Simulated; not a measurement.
Subject: the energy of the reaction as written. Reaction: cell B → cell A. Negative: the products are lower in energy.

Cell A: a sheet of composition Cu, 1 atom, square cell of 2.35 Å (5.5 Å²), symmetry P4/mmm, 0.0 Å thick under 16 Å of vacuum, in-plane vectors relaxed; planes from bottom to top: Cu; a model cell; spin state with PBE: run without spin, k-point mesh 26×26×1.
```yaml
crystal:
  lattice:
    - [2.35227, 0.00000, 0.00000]
    - [0.00000, 2.35227, 0.00000]
    - [0.00000, 0.00000, 16.00000]
  atoms:
    - { symbol: Cu, position: [0.00000, 0.00000, 0.50000] }
```

Cell B: a sheet of composition Cu laid out as a (111) plane of Cu (fcc, Fm-3m), 1 atom, hexagonal cell of 2.57 Å (5.7 Å²), symmetry P6/mmm, 0.0 Å thick under 16 Å of vacuum, in-plane vectors held at the crystal's; planes from bottom to top: Cu; all atoms within 0.5 Å of the crystal's sites, so no reconstruction; a model cell; spin state with PBE: run without spin, k-point mesh 22×22×1.
```
Cu
1.0
    2.56607     0.00000     0.00000
   -1.28304     2.22228     0.00000
    0.00000     0.00000    16.00000
Cu
1
Direct
  0.00000   0.00000   0.50000
```

Plane-wave PAW calculations with the program, its PAW set soft_1, cutoff 420 eV, 500 eV for r2SCAN. The structures are at rest with PBE, within the held lattices; other levels are single points on them. Neutral cells; Fermi-Dirac smearing of at most 0.10 eV in the solids, energies taken to zero width. The lattices are those relaxed with PBE or held as stated, so at other levels the solids can be strained, which adds to the spread. A dispersion term (D3(BJ), or D4 for r2SCAN) was computed beside these levels and is taken off wherever the name lacks it. Static lattices, no vibrational contributions. The cells' k-point meshes differ in density, so the last digit is unsettled. With one atom a cell, moving the atom changes nothing. Larger cells, in which the sheets could buckle or distort, weren't tried.

Question: Predict the value from PBE.

Answer: 0.23 eV, for cell B → cell A.

Question: How does the value move with the functional?

Answer: 
| Method | value (eV) | less PBE |
|---|---|---|
| r2SCAN | 0.20 | -0.03 |

The levels span only 0.03 eV, too little to tell them apart.
